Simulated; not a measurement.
Model: Si(100) 2x1 dimer surface, one row of 4 dimers, 5 layers, bottom layer H-capped and fixed, every top atom capped by H; cell 7.7 x 15.3 Å; two neighbouring H replaced by OH; about 5 Å thick over the host's atoms, 24 atoms held; the lower dihydride is canted and the layers over it are shifted sideways by a few tenths of an Å, alike in all states. All values below come from PBE-D3(BJ) (plane waves to 420 eV, PAW). Sampling: 2x1x1 k points. The slab states were run without spin polarisation. No spin-orbit coupling. Slab thickness, cell and mesh are as stated and are not converged limits. Each barrier is the saddle point's height over the relaxed start (climbing-image NEB, finished by a saddle search where needed); no vibrational corrections are included. The saddle order is not shown. The ends were relaxed from one prepared geometry each.

Step: H2O attacks the fragment of SnMe4 (once exchanged) and alkane forms. It starts from the surface left by an earlier step (SnMe4 exchanges a ligand with a surface O-H group and alkane forms), after CH4 has left. Bonds to break: Sn(a0)-C(a5), O(b0)-H(b1). Bonds to form or keep: Sn(a0)-O(b0), C(a5)-H(b1).

Relaxed start, atoms near the reaction:

```
atom     x (Å)   y (Å)   z (Å)
------  ------  ------  ------
Si(32)   9.378   8.308   7.585
Si(33)   9.345  12.160   7.597
Si(34)   4.096   8.312   7.581
Si(35)   4.071  12.155   7.589
Si(36)   8.700  10.232   6.416
Si(38)   4.715  10.237   6.386
H(60)    8.839  12.187   9.010
H(61)    4.574  12.178   9.001
O(62)    4.261   8.296   9.223
O(64)    9.279   8.286   9.286
H(65)   10.252   8.274   9.547
Sn(a0)   5.929   8.319  10.504
C(a5)    6.695  10.207   9.814
H(a6)    6.117  11.017  10.271
H(a7)    7.755  10.321  10.049
H(a8)    6.570  10.263   8.726
C(a9)    6.687   6.405   9.903
H(a10)   7.631   6.181  10.403
H(a11)   5.938   5.648  10.158
H(a12)   6.839   6.397   8.818
C(a13)   4.839   8.387  12.358
H(a14)   5.481   8.063  13.184
H(a15)   4.490   9.409  12.547
H(a16)   3.973   7.717  12.286
O(b0)    8.231   8.275  11.821
H(b1)    8.678   8.282  10.933
H(b2)    8.505   9.104  12.244
```

Question: What does the calculation give for this step?

Answer: Barrier 1.50 eV forward and 1.86 eV back, reaction energy -0.36 eV.

Question: How long are the bonds that change, at the top of the path?

Answer: 
| pair | start (Å) | top (Å) | end (Å) |
|---|---|---|---|
| Sn(a0)-C(a5) | 2.15 | 2.43 | 4.95 |
| Sn(a0)-O(b0) | 2.65 | 2.26 | 2.03 |
| C(a5)-H(b1) | 2.98 | 1.33 | 1.10 |
| O(b0)-H(b1) | 0.99 | 1.34 | 3.72 |

Here SnMe4 is tetramethyltin.
